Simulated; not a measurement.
**Migration barriers: interstitial P in silicon strained by +1.5 % along x and y, z held, charge state +1**

Defect: interstitial P in silicon strained by +1.5 % along x and y, z held, charge state +1. The numbers are results of PBE, PAW (plane waves to 420 eV), not measurements.

Cell of 64 host sites held at the strained lattice (strain from the relaxed PBE one, atoms relaxed); a 2×2×2 k-point mesh shifted by half a step; Fermi-Dirac width 0.01 eV, spin-restricted; finite-size errors left in. No zero-point or tunnelling terms. The charge state is imposed; whether it is stable for some Fermi level was not computed. Sites that were not tried may lie lower.

Barriers: single points on a 3×3×3 k-point mesh shifted by half a step at the bands' geometries.

```csv
Route,Start site over the lowest site run (eV),Hop (Å),Forward barrier (eV),Backward barrier (eV),Neighbours at the start,Neighbours at the saddle,Saddle order,"Forward, on the band's own sampling (eV)"
a direct jump of one P atom,0.03,1.67,0.53,0.53,"Si at 2.16, Si at 2.28, Si at 2.30, Si at 2.75 Å","Si at 2.12, 2 Si at 2.25 Å","not checked, on a symmetry element",0.55
```

Paths come from CI-NEB runs.  A band can be held on a symmetry element, so unchecked saddle points there may be too high. A further band (a concerted move, in which P travels most, 1.72 Å) gave 0.54 eV forward on its own sampling, 0.57 eV above the lowest site run, but it passes through another well, so it is not taken as a result. A further band (a concerted move, in which P travels most (a rearrangement that moves the defect's centre by under 1 Å), 0.74 Å) gave 0.016 eV forward on its own sampling, 0.037 eV above the lowest site run, but it is nearly flat, so it is not taken as a result. A further band (a direct jump of one P atom, 1.68 Å) gave 0.54 eV forward on its own sampling, 0.57 eV above the lowest site run, but it passes through another well, so it is not taken as a result.
